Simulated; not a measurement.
We consider fluorite PtAl2, described by PBEsol (PAW).

Numerical settings: plane-wave cutoff 520 eV, 20×20×20 k mesh, Fermi–Dirac smearing of 0.092 eV width, scalar-relativistic PAW data made under PBE.

Computed at the level's own relaxed cell.

```xyz
3
Lattice="0.0000 2.9482 2.9482 2.9482 0.0000 2.9482 2.9482 2.9482 0.0000" Properties=species:S:1:pos:R:3 pbc="T T T"
Al     1.4741     1.4741     1.4741
Al     4.4223     4.4223     4.4223
Pt     0.0000     0.0000     0.0000
```

Q: Give the elastic tensor (Voigt notation, GPa, ions relaxed, in the Cartesian axes of the cell as printed).

A: 
```
  185.4   115.5   115.5     0.0     0.0     0.0
  115.5   185.4   115.5     0.0     0.0     0.0
  115.5   115.5   185.4     0.0     0.0     0.0
    0.0     0.0     0.0    46.8     0.0     0.0
    0.0     0.0     0.0     0.0    46.8     0.0
    0.0     0.0     0.0     0.0     0.0    46.8
```

Spin–orbit coupling is not included.

The computed numbers hold no vibrational or temperature effects.
